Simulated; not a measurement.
**Yb under a change: strain tensor (xx, yy, zz, yz, xz, xy) = (+0.39, +0.37, +0.19, −0.19, +0.06, −0.72) %**

The reference is Yb in the fcc (Cu type) structure (space group Fm-3m, No. 225; a = 5.069 Å). Axes: x, y, z lie along the cube axes.

It is then changed as follows: strain tensor (xx, yy, zz, yz, xz, xy) = (+0.39, +0.37, +0.19, −0.19, +0.06, −0.72) %; the atoms relax in the strained cell.

The values are results of plane-wave PAW DFT at the PBEsol level (unnamed code 420 eV), no spin-orbit coupling, not measurements. Settings: 16×16×16 k-points, 0.05 eV Fermi–Dirac smearing.

```csv
quantity,base,changed,shift
volume per atom,32.57 Å³,32.87 Å³,+0.309 Å³
space group,Fm-3m (No. 225),P-1 (No. 2),–
shortest interatomic distance,3.584 Å,3.572 Å,-0.012 Å
energy relative to the base (free energy F),0 meV/atom,+0.8 meV/atom,+0.8 meV/atom
"pressure (mean of the normal stresses, compression positive)",0.0 GPa,-0.2 GPa,-0.2 GPa
band gap,zero,zero,–
"stress (xx, yy, zz, yz, xz, xy; compression positive) (rough)",–,"(-0.2, -0.2, -0.2, 0.1, 0.0, 0.4) GPa",–
```

Final structure:

```yaml
crystal:
  lattice:
    - [-0.01660, 2.53928, 2.53472]
    - [2.54599, -0.02281, 2.54092]
    - [2.52635, 2.52584, -0.00317]
  atoms:
    - { symbol: Yb, position: [0.00000, 0.00000, 0.00000] }
```

The state of the 4f shell was not checked for lower solutions. Without a gap, meshes like the base's 16×16×16 leave anisotropic stresses uncertain by several tenths of a GPa, and small strain energies with them. Whether these cells are dynamically stable was not tested. Seeded moments were not kept for the base. The final runs are not spin-polarised.
